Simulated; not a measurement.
The reference is MoSe₂ in the 2H-MoS2 type structure (space group P6_3/mmc, No. 194; layered, stacked along the Cartesian z axis).

```yaml
crystal:
  lattice:
    - [3.30492, 0.00000, 0.00000]
    - [-1.65246, 2.86214, 0.00000]
    - [0.00000, 0.00000, 13.09141]
  atoms:
    - { symbol: Mo, position: [0.33333, 0.66667, 0.25000] }
    - { symbol: Mo, position: [0.66667, 0.33333, 0.75000] }
    - { symbol: Se, position: [0.33333, 0.66667, 0.62343] }
    - { symbol: Se, position: [0.66667, 0.33333, 0.12343] }
    - { symbol: Se, position: [0.66667, 0.33333, 0.37657] }
    - { symbol: Se, position: [0.33333, 0.66667, 0.87657] }
```

The values are results of an electronic-structure code, r2SCAN+rVV10, PAW, cutoff 500 eV, no spin-orbit coupling, earlier PAW set, not measurements.

One change was made to it. Results:

```csv
quantity,base,after
band gap,0.98 eV,zero
volume per atom,20.64 Å³,12.63 Å³
```

Question: What was done to the base?
A) pressure 30 GPa
B) pressure −1 GPa
C) pressure 15 GPa
D) pressure 100 GPa

Answer: D, pressure 100 GPa. For comparison, the volume per atom in the other runs: pressure −1 GPa gives 21.32 Å³; pressure 15 GPa gives 17.34 Å³; pressure 30 GPa gives 15.86 Å³.

The mesh was chosen for an insulator and is coarse for the gapless case. Load acts through the strain it causes; cell and atoms are relaxed under it. Stability against distortions was not tested. Competing high-pressure phases were not computed. All final runs are without spin polarisation. Gaps under 0.05 eV, about the width of the smearing, are given as zero. A zero or small gap of MoSe2 under pressure 30 GPa can be the functional's error rather than a property of the material.
